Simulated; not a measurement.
The reference is BaBrF in the PbFCl type structure (space group P4/nmm, No. 129; a = 4.4929 Å, c = 7.4951 Å; a model cell).

(Cell as relaxed with PBE-D3(BJ).)

Levels (PAW): PBE-D3(BJ) (420 eV, no spin-orbit coupling); PBEsol-D3(BJ) (420 eV, scalar-relativistic without spin-orbit coupling).

Each level relaxes its own structure.

| quantity | PBE-D3(BJ) | PBEsol-D3(BJ) |
|---|---|---|
| volume per atom | 25.22 Å³ | 23.62 Å³ |
| lattice parameter a | 449.3 pm | 440.9 pm |
| lattice parameter c | 749.5 pm | 728.9 pm |
| band gap | 4.81 eV | 4.59 eV |
| gap character | direct at Γ | direct at Γ |
| electron mass | 0.95 mₑ along c, 0.44 mₑ across | 0.89 mₑ along c, 0.41 mₑ across |

PBE-D3(BJ)'s volume per atom lies 1.595 Å³ above PBEsol-D3(BJ)'s (6.8 %); PBE-D3(BJ)'s lattice parameter a lies 8.34 pm above PBEsol-D3(BJ)'s (1.9 %); PBE-D3(BJ)'s lattice parameter c lies 20.6 pm above PBEsol-D3(BJ)'s (2.8 %); PBE-D3(BJ)'s band gap lies 0.22 eV above PBEsol-D3(BJ)'s; the two agree on the gap character. Neither level is exact; PBEsol-D3(BJ) is the comparison here, not a measurement.

Masses are band curvatures over ±0.01 Å⁻¹ around the edge. Stability against distortions was not tested.
